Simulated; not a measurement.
Unnamed-code run on a (001) slab of Li2ZrN2 (cut from a parent of space group no. 164; 10 atoms in the cell): self-consistent single point.

Method of the run: PBEsol, default PAW files made with PBE (plane waves; the unnamed code).

```
CELL_PARAMETERS angstrom
      3.28815     0.00000     0.00000
     -1.64407     2.84762     0.00000
      0.00000     0.00000    23.63112
ATOMIC_POSITIONS crystal
  Li 0.66667 0.33333 0.47315
  Li 0.33333 0.66667 0.29622
  Zr 0.00000 0.00000 0.38468
  N  0.66667 0.33333 0.33323
  N  0.33333 0.66667 0.43614
  Li 0.66667 0.33333 0.70378
  Li 0.33333 0.66667 0.52685
  Zr 0.00000 0.00000 0.61532
  N  0.66667 0.33333 0.56386
  N  0.33333 0.66667 0.66677
```

Reference input (self-consistent single point, DFT, PBEsol, plane waves, default PAW files made with PBE): basis.ecutwfc = 420 eV; kpoints.mp_grid.grid = 8 8 1; hamiltonian.xc = pbesol; hamiltonian.pseudopotentials = {kind: paw} (the program's default PAW files); scf.occupations.method = fermi_dirac; scf.occupations.width = 0.02 eV. This run's input differs from it in these lines:

Unnamed-code input:
```diff
@@ -17,3 +17,3 @@
 basis:
-  ecutwfc: 420.0
+  ecutwfc: 355.0
 kpoints:
```

Log, with long lists cut:

```
SCF iter   1: F=—  HF=-10594.684204 eV  |F-HF|=—  |Δ(HF+E_count)|=         —  Δρ=9.22e-3  dr2=2.61e-1  ethr=1.77e-3  ⟨swp⟩=6.6  Hψ=1687  notcnv=0
all-band conjugate gradients solve this SCF's bands
preconditioner: auto → none
SCF iter   2: F=—  HF=-10594.758235 eV  |F-HF|=—  |Δ(HF+E_count)|=   7.40e-2  Δρ=1.06e-2  dr2=8.52e-1  ethr=4.66e-4  ⟨swp⟩=3.2  Hψ=745  notcnv=0  defer=38  recentre
   [... lines left out ...]
SCF iter   7: F=—  HF=-10594.636098 eV  |F-HF|=—  |Δ(HF+E_count)|=   1.78e-4  Δρ=7.16e-5  dr2=7.56e-6  ethr=6.49e-8  ⟨swp⟩=3.0  Hψ=699  notcnv=0  defer=47
SCF iter   8: F=—  HF=-10594.636106 eV  |F-HF|=—  |Δ(HF+E_count)|=   7.22e-6  Δρ=1.81e-5  dr2=5.77e-7  ethr=1.35e-8  ⟨swp⟩=2.0  Hψ=463  notcnv=0  defer=47
SCF iter   9: F=—  HF=-10594.636106 eV  |F-HF|=—  |Δ(HF+E_count)|=   5.86e-7  Δρ=3.98e-6  dr2=1.15e-7  ethr=1.79e-10  ⟨swp⟩=13.8  Hψ=1966  notcnv=0
SCF iter  10: F=-10594.636106 eV  HF=-10594.636106 eV  |F-HF|=3.91e-9  |Δ(HF+E_count)|=   2.20e-8  Δρ=1.21e-6  dr2=9.50e-9  ethr=1.79e-10  ⟨swp⟩=6.2  Hψ=1294  notcnv=0
SCF 1 converged in 10 iterations: F = -10594.636106 eV  dr2 = 9.50e-9
Free energy (F): -10594.636106 eV
Internal energy: -10594.636106 eV  (E = F + TS)
E sigma→0 (E₀):  -10594.636106 eV
Fermi energy:    3.678023 eV
--- Forces (eV/Å), atoms counted from 1 ---
  atom   1  Li     0.00000000    -0.00000000    -0.06916814
  atom   2  Li    -0.00000000    -0.00000000     0.12118702
  atom   3  Zr    -0.00000000     0.00000000    -0.03515113
  atom   4  N     -0.00000000     0.00000000     0.23256565
  atom   5  N      0.00000000    -0.00000000    -0.19756635
  atom   6  Li     0.00000000     0.00000000    -0.12118702
  atom   7  Li    -0.00000000     0.00000000     0.06916814
  atom   8  Zr     0.00000000     0.00000000     0.03515113
  atom   9  N     -0.00000000     0.00000000     0.19756635
  atom  10  N      0.00000000    -0.00000000    -0.23256565
--- Stress (GPa, compression-positive) ---
       -3.284459       0.000000       0.000000
        0.000000      -3.284459      -0.000000
        0.000000      -0.000000      -1.538625
  P = ⅓ Tr σ = -2.7025 GPa (-27.025 kbar)
  The stress holds the Pulay correction. Without it, at fixed plane waves, as pw.x and ABINIT print it: P = -3.9319 GPa
```

The run converged in 10 iterations. Against the reference run the free energy goes up by 19.7 meV/atom, the largest force moves little (0.240 to 0.233 eV/Å) and the gap on the mesh moves little (1.230 to 1.225 eV).

The starting cell comes from a database of computed structures (which also holds hypothetical and non-ambient phases and stackings), without a prior relaxation at this level. The slab is cut from that crystal, and its faces are unrelaxed. Its lattice was rescaled by up to half a per cent. Spin polarisation is off, though cut faces can carry moments; a gap of a slab can lie between surface states. The cutoff lies below the one recommended for these files.
